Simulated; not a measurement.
A 32-atom cell of Cd(Se,Te) started in the zinc blende structure, site fractions Se 0.500, Te 0.500, short-range order 0.00 in the first shell of the mixed sites (0 is random, a negative value favours unlike neighbours), space group P1 at the end. The mixed sublattice has 16 sites.

The mixing enthalpy is taken against the end members in the zinc blende type (which need not be the stable form of CdSe), relaxed in the same cell and mesh.

All values below come from PBE (plane waves to 420 eV, PAW). Scalar-relativistic, without spin–orbit coupling; with elements this heavy it can move edges by tenths of an eV. Its k-point mesh 3×3×3, Fermi–Dirac width 0.01 eV.

```
cell     energy at zero smearing (eV)  PBE gap (eV)
-------  ----------------------------  ------------
CdSe                      -219596.740         0.495
CdTe                      -243765.424         0.583
Cd2SeTe                   -231680.784         0.380
```

### Question
Work out the mixing enthalpy per mixed site and the interaction parameter Ω of a regular solution, and the gap bowing b.

### Answer
With x = 8/16 of the second end member, ΔH = [-231680.784 − 8/16 × (-219596.740) − 8/16 × (-243765.424)] / 16 = 19 meV against the separate end members. Ω = ΔH / x(1 − x) = 74 meV. b = [0.500 × 0.495 + 0.500 × 0.583 − 0.380] / x(1 − x) = 0.6 eV, from this one cell.
